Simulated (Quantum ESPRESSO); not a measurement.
## Quantum ESPRESSO run on LaSnPd (Pnma, 12 atoms in the cell): self-consistent single point

Level of theory: PBEsol, GBRV 1.5 ultrasoft (PBESOL) pseudopotentials (plane waves; Quantum ESPRESSO).

Input:

```fortran
&CONTROL
   calculation = 'scf'
   outdir = './out'
   pseudo_dir = './'
   verbosity = 'high'
   tprnfor = .true.
   tstress = .true.
/
&SYSTEM
   ibrav = 8
   celldm(1) = 14.505273171
   celldm(2) = 0.61671916893
   celldm(3) = 1.03738213047
   nat = 12
   ntyp = 3
   ecutwfc = 40
   ecutrho = 320
   occupations = 'smearing'
   smearing = 'marzari-vanderbilt'
   degauss = 0.0073499
/
&ELECTRONS
   conv_thr = 1e-10
/
ATOMIC_SPECIES
La   138.9055  la_pbesol_v1.uspp.F.UPF
Sn   118.7100  sn_pbesol_v1.4.uspp.F.UPF
Pd   106.4200  pd_pbesol_v1.4.uspp.F.UPF
ATOMIC_POSITIONS {angstrom}
La    0.120280726    1.183462500    2.388760372
La    7.555579274    3.550387500    5.574039628
La    3.717649274    3.550387500    6.370160372
La    3.958210726    1.183462500    1.592639628
Sn    1.410516034    1.183462500    7.277760316
Sn    6.265343966    3.550387500    0.685039684
Sn    2.427413966    3.550387500    3.296360316
Sn    5.248446034    1.183462500    4.666439684
Pd    2.284105660    1.183462500    4.667872988
Pd    5.391754340    3.550387500    3.294927012
Pd    1.553824340    3.550387500    0.686472988
Pd    6.122035660    1.183462500    7.276327012
K_POINTS {automatic}
3 5 3  0 0 0
```

Output, abridged:

```
     G-vector sticks info
     --------------------
     sticks:   dense  smooth     PW     G-vecs:    dense   smooth      PW
     Sum        3309    1655    461               188789    66687    9775

     bravais-lattice index     =            8
     lattice parameter (alat)  =      14.5053  a.u.
     unit-cell volume          =    1952.5580 (a.u.)^3
     number of atoms/cell      =           12
     number of atomic types    =            3
     number of electrons       =       164.00
     number of Kohn-Sham states=           98
     kinetic-energy cutoff     =      40.0000  Ry
     charge density cutoff     =     320.0000  Ry
     scf convergence threshold =      1.0E-10
     mixing beta               =       0.7000
     number of iterations used =            8  plain     mixing
     Exchange-correlation= SLA  PW   PSX  PSC
                           (   1   4  10   8   0   0   0)

     crystal axes: (cart. coord. in units of alat)
               a(1) = (   1.000000   0.000000   0.000000 )
               a(2) = (   0.000000   0.616719   0.000000 )
               a(3) = (   0.000000   0.000000   1.037382 )

     reciprocal axes: (cart. coord. in units 2 pi/alat)
               b(1) = (  1.000000  0.000000  0.000000 )
               b(2) = (  0.000000  1.621484  0.000000 )
               b(3) = (  0.000000  0.000000  0.963965 )

     ./la_pbesol_v1.uspp.F.UPF
     Pseudo is Ultrasoft + core correction, Zval = 11.0
     Using radial grid of  995 points,  8 beta functions with:
     Q(r) pseudized with  8 coefficients,  rinner =    1.700   1.700   1.700
                                                       1.700   1.700   1.700
                                                       1.700

     ./sn_pbesol_v1.4.uspp.F.UPF
     Pseudo is Ultrasoft + core correction, Zval = 14.0
     Using radial grid of  891 points,  6 beta functions with:
   [... lines left out ...]
                       cart. coord. in units 2pi/alat
        k(    1) = (   0.0000000   0.0000000   0.0000000), wk =   0.0444444
        k(    2) = (   0.0000000   0.0000000   0.3213216), wk =   0.0888889
        k(    3) = (   0.0000000   0.3242967   0.0000000), wk =   0.0888889
        k(    4) = (   0.0000000   0.3242967   0.3213216), wk =   0.1777778
        k(    5) = (   0.0000000   0.6485934   0.0000000), wk =   0.0888889
        k(    6) = (   0.0000000   0.6485934   0.3213216), wk =   0.1777778
        k(    7) = (   0.3333333   0.0000000   0.0000000), wk =   0.0888889
        k(    8) = (   0.3333333   0.0000000   0.3213216), wk =   0.1777778
        k(    9) = (   0.3333333   0.3242967   0.0000000), wk =   0.1777778
        k(   10) = (   0.3333333   0.3242967   0.3213216), wk =   0.3555556
        k(   11) = (   0.3333333   0.6485934   0.0000000), wk =   0.1777778
        k(   12) = (   0.3333333   0.6485934   0.3213216), wk =   0.3555556

     Dense  grid:   188789 G-vectors     FFT dimensions: (  90,  54,  90)

     Smooth grid:    66687 G-vectors     FFT dimensions: (  60,  40,  64)

     Initial potential from superposition of free atoms

     starting charge     157.8823, renormalised to     164.0000

     negative rho (up, down):  6.199E-01 0.000E+00
     Self-consistent Calculation

     iteration #  1     ecut=    40.00 Ry     beta= 0.70
     Davidson diagonalization with overlap

---- Real-time Memory Report at c_bands before calling an iterative solver
          1720 MiB given to the printing process from OS
           298 MiB allocation reported by mallinfo(arena+hblkhd)
------------------
     ethr =  1.00E-02,  avg # of iterations =  2.0

     negative rho (up, down):  2.831E-01 0.000E+00

     total energy              =   -1772.77473752 Ry
     estimated scf accuracy    <      85.33013585 Ry

     iteration #  2     ecut=    40.00 Ry     beta= 0.70
     Davidson diagonalization with overlap

---- Real-time Memory Report at c_bands before calling an iterative solver
          1969 MiB given to the printing process from OS
           362 MiB allocation reported by mallinfo(arena+hblkhd)
------------------
     ethr =  1.00E-02,  avg # of iterations =  6.3

     negative rho (up, down):  2.925E-01 0.000E+00

     total energy              =   -1817.22292222 Ry
   [... lines left out ...]
     estimated scf accuracy    <      27.44274312 Ry

   [... 18 blocks of this kind left out ...]

     iteration # 22     ecut=    40.00 Ry     beta= 0.70
     Davidson diagonalization with overlap

---- Real-time Memory Report at c_bands before calling an iterative solver
          1985 MiB given to the printing process from OS
           378 MiB allocation reported by mallinfo(arena+hblkhd)
------------------
     ethr =  1.04E-12,  avg # of iterations =  4.0

     negative rho (up, down):  5.341E-01 0.000E+00

     total energy              =   -1839.77396403 Ry
     estimated scf accuracy    <          2.0E-10 Ry

     iteration # 23     ecut=    40.00 Ry     beta= 0.70
     Davidson diagonalization with overlap

---- Real-time Memory Report at c_bands before calling an iterative solver
          1985 MiB given to the printing process from OS
           378 MiB allocation reported by mallinfo(arena+hblkhd)
------------------
     ethr =  1.23E-13,  avg # of iterations =  5.8

     negative rho (up, down):  5.341E-01 0.000E+00
     End of self-consistent calculation

          k = 0.0000 0.0000 0.0000 (  8301 PWs)   bands (ev):

   -36.6325 -36.6324 -36.6321 -36.6321 -36.5900 -36.5900 -36.5897 -36.5896
   -36.5447 -36.5445 -36.5438 -36.5437 -19.0559 -19.0200 -19.0131 -18.9807
    -7.1495  -7.1469  -7.1437  -7.1417  -7.1409  -7.1394  -7.1392  -7.1387
    -7.1357  -7.1321  -7.1286  -7.1253  -7.1131  -7.1121  -7.1083  -7.1075
    -7.1039  -7.0990  -7.0949  -7.0922  -3.1245  -3.0130  -2.9931  -2.8965
    -2.7654  -2.6756  -2.6217  -2.6212  -2.5991  -2.5465  -2.5224  -2.4715
     4.9302   6.2182   6.2580   6.6226   9.5124   9.5146   9.7256   9.9111
     9.9944  10.0691  10.1027  10.1957  10.2171  10.3704  10.4346  10.5016
    10.5465  10.6451  10.6844  10.8146  10.8339  10.8717  10.8906  11.1945
    11.2989  11.4865  11.7719  12.2944  12.4809  12.6754  12.9056  13.0996
    13.6624  14.0568  14.2743  14.6465  14.6469  14.9614  15.1359  15.2209
    15.2920  15.3826  15.3894  15.5537  15.7084  15.7679  15.7816  15.7825
    15.8295  15.8399

     occupation numbers
     1.0000   1.0000   1.0000   1.0000   1.0000   1.0000   1.0000   1.0000
     1.0000   1.0000   1.0000   1.0000   1.0000   1.0000   1.0000   1.0000
     1.0000   1.0000   1.0000   1.0000   1.0000   1.0000   1.0000   1.0000
     1.0000   1.0000   1.0000   1.0000   1.0000   1.0000   1.0000   1.0000
     1.0000   1.0000   1.0000   1.0000   1.0000   1.0000   1.0000   1.0000
     1.0000   1.0000   1.0000   1.0000   1.0000   1.0000   1.0000   1.0000
     1.0000   1.0000   1.0000   1.0000   1.0000   1.0000   1.0000   1.0000
     1.0000   1.0000   1.0000   1.0000   1.0000   1.0000   1.0000   1.0000
     1.0000   1.0000   1.0000   1.0000   1.0000   1.0000   1.0000   1.0000
     1.0000   1.0000   1.0000   1.0000   1.0000   1.0000   1.0000   1.0000
     0.1071   0.0000   0.0000   0.0000   0.0000   0.0000   0.0000   0.0000
     0.0000   0.0000   0.0000   0.0000   0.0000   0.0000   0.0000   0.0000
     0.0000   0.0000

          k = 0.0000 0.0000 0.3213 (  8326 PWs)   bands (ev):

   -36.6324 -36.6323 -36.6322 -36.6322 -36.5900 -36.5900 -36.5897 -36.5896
   [... lines left out ...]
     the Fermi energy is    13.6033 ev
!    total energy              =   -1839.77396403 Ry
   [... lines left out ...]

     Forces acting on atoms (cartesian axes, Ry/au):

     atom    1 type  1   force =     0.00211189   -0.00000000   -0.00098676
     atom    2 type  1   force =    -0.00211189    0.00000000    0.00098676
     atom    3 type  1   force =    -0.00211189    0.00000000   -0.00098676
     atom    4 type  1   force =     0.00211189   -0.00000000    0.00098676
     atom    5 type  2   force =    -0.00224491    0.00000000   -0.00047245
     atom    6 type  2   force =     0.00224491   -0.00000000    0.00047245
     atom    7 type  2   force =     0.00224491    0.00000000   -0.00047245
     atom    8 type  2   force =    -0.00224491    0.00000000    0.00047245
     atom    9 type  3   force =     0.00354909   -0.00000000   -0.00000638
     atom   10 type  3   force =    -0.00354909   -0.00000000    0.00000638
     atom   11 type  3   force =    -0.00354909    0.00000000   -0.00000638
     atom   12 type  3   force =     0.00354909    0.00000000    0.00000638

     Total force =     0.009652     Total SCF correction =     0.000001

     negative rho (up, down):  5.341E-01 0.000E+00
          total   stress  (Ry/bohr**3)                   (kbar)     P=      -15.76
  -0.00015232   0.00000000   0.00000000          -22.41        0.00        0.00
   0.00000000  -0.00007789   0.00000000            0.00      -11.46        0.00
   0.00000000   0.00000000  -0.00009117            0.00        0.00      -13.41

   JOB DONE.
```

The run converged in 23 iterations.

The starting cell comes from a database of computed structures (which also holds hypothetical and non-ambient phases and stackings), without a prior relaxation at this level. Spin polarisation is off.

Cost on one core of a shared machine: roughly 10 min.
